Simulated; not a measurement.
Take ScAs in the rock salt structure (space group Fm-3m, No. 225; a = 5.4103 Å; relaxed with 0.1 eV smearing) as the base. Axes: x, y, z lie along the cube axes.

Calculations: PBEsol, no spin-orbit coupling.

Perturbation: uniaxial strain ε_xx = −3.15 %, all other strain components held at zero, atoms relaxed at fixed cell.

### Question
Predict the stress tensor and what it implies for the stiffness.

### Answer
Stress of the strained cell less that of the base (GPa, compression positive):
```
    8.1     0.0     0.0
    0.0     1.0     0.0
    0.0     0.0     1.0
```

Then −Δσ_ii/ε with ε = -0.0315 gives secant stiffness values (nonlinear terms included at this strain): C11 ≈ 259 GPa, C12 ≈ 33 GPa and C13 ≈ 33 GPa.

As a check, the harmonic strain energy −½ V₀ Δσ:ε is 16 meV/atom; the computed energy rise is 15 meV/atom.

Whether these cells are dynamically stable was not tested. The final runs are not spin-polarised.
